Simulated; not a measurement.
# Habitual settings against a tight run: a (111) slab of SrO (cut from a parent of space group no. 225; 16 atoms in the cell)

Self-consistent single point.

```xyz
16
Lattice="7.2503 0.0000 0.0000 3.6252 6.2790 0.0000 0.0000 0.0000 14.4753" Properties=species:S:1:pos:R:3 pbc="T T T"
Sr     4.9063     0.3068     5.0000
Sr     3.0937     3.4463     5.0000
Sr     6.7189     3.4463     5.0000
Sr     1.2811     0.3068     5.0000
Sr     4.9063     4.4928     7.9835
Sr     6.7189     1.3533     7.9835
Sr     3.0937     1.3533     7.9835
Sr     8.5314     4.4928     7.9835
O      6.7189     5.5393     6.4918
O      8.5314     2.3998     6.4918
O      4.9063     2.3998     6.4918
O     10.3440     5.5393     6.4918
O      3.0937     3.4463     9.4753
O      4.9063     0.3068     9.4753
O      1.2811     0.3068     9.4753
O      6.7189     3.4463     9.4753
```

Computed with PBE, PAW files (plane waves).

Base settings: basis.ecutwfc = 420 eV; kpoints.mp_grid.grid = 5 5 1; hamiltonian.xc = pbe; hamiltonian.pseudopotentials = {kind: paw} (the program's default PAW files); scf.occupations.method = cold; scf.occupations.width = 0.1 eV.

Tight run (finer mesh or higher cutoff; not a proven limit): basis.ecutwfc: 420 eV → 590 eV; kpoints.mp_grid.grid: 5 5 1 → 7 7 1; scf.convergence.dr2_threshold: default (1e-07 eV) → 1e-09 eV. It gave Fermi level (on the code's own zero) 0.83 eV; pressure averaged over the cell with its vacuum 0.48 GPa; largest force (vector length) 3.275 eV/Å.

Quick runs, as changes from the base:
- A: the base itself
- B: basis.ecutwfc: 420 eV → 210 eV; kpoints.mp_grid.grid: 5 5 1 → 2 2 1; scf.occupations.method: cold → gaussian; scf.occupations.width: 0.1 eV → 0.5 eV
- C: basis.ecutwfc: 420 eV → 250 eV; kpoints.mp_grid.grid: 5 5 1 → 6 6 1
- D: basis.ecutwfc: 420 eV → 250 eV; kpoints.mp_grid.grid: 5 5 1 → 1 1 1; scf.convergence.dr2_threshold: default (1e-07 eV) → 0.0001 eV
- E: basis.ecutwfc: 420 eV → 295 eV; kpoints.mp_grid.grid: 5 5 1 → 4 4 1; scf.occupations.method: cold → methfessel_paxton; scf.occupations.width: 0.1 eV → 0.136 eV

Energies are extrapolated to zero smearing width, which holds to low order in the width alone.

The count of work is k-points × plane waves × bands × iterations; it is no time. 

The starting cell comes from a database of computed structures (which also holds hypothetical and non-ambient phases and stackings), without a prior relaxation at this level. The slab is cut from that crystal, and its faces are unrelaxed. Its lattice was rescaled in the plane by a random factor within 2.5 % of one. Spin polarisation is off, though cut faces can carry moments; the slab shows no gap. The two faces of this cut differ, and no dipole correction was used. In the base run, forces exceed 1 eV/Å.

```
run  energy less tight (meV/atom)  largest miss in a force vector (eV/Å)  count of work / tight
---  ----------------------------  -------------------------------------  ---------------------
A                             1.3                                  0.007                   0.51
B                          2138.8                                  0.480                  0.043
C                           722.1                                  0.056                   0.31
D                           656.6                                  0.388                  0.045
E                           188.3                                  0.078                   0.18
```

Among the runs at the tight run's level, the energy misses run from 1.3 to 2138.8 meV/atom.

Left out of this page: 1 run of the series outside the window shown, repeating another row's setting, or not comparable.

Keys are those of the program.
